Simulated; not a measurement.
**SrCl2: response to strain**

Base system: SrCl2 in the fluorite structure (space group Fm-3m, No. 225; a = 6.908 Å). Axes: x, y, z lie along the cube axes.

Strains are applied to the cell and any free atomic positions relax; under biaxial strain the out-of-plane vector relaxes too.

The values are results of PBEsol (PAW, without spin-orbit coupling), not measurements.

| biaxial strain, plane normal [001], relaxed out of plane (%) | out-of-plane strain (%) |
|---|---|
| -3 | 1.87 |
| -2.5 | 1.53 |
| -2 | 1.20 |
| -1.5 | ? |
| -1 | 0.58 |
| -0.5 | 0.29 |
| 0 | 0.00 |

Problem. Fit ε⊥ = −νε + γε² (strains in %) to the rows shown and predict the withheld row.

Solution. Least squares on the printed values gives ν = 0.56 (the biaxial Poisson response) and γ = 0.021 (largest residual 0.01 %); this predicts 0.89 %, and the run gives 0.89 %, in agreement.

Whether these cells are dynamically stable was not tested.
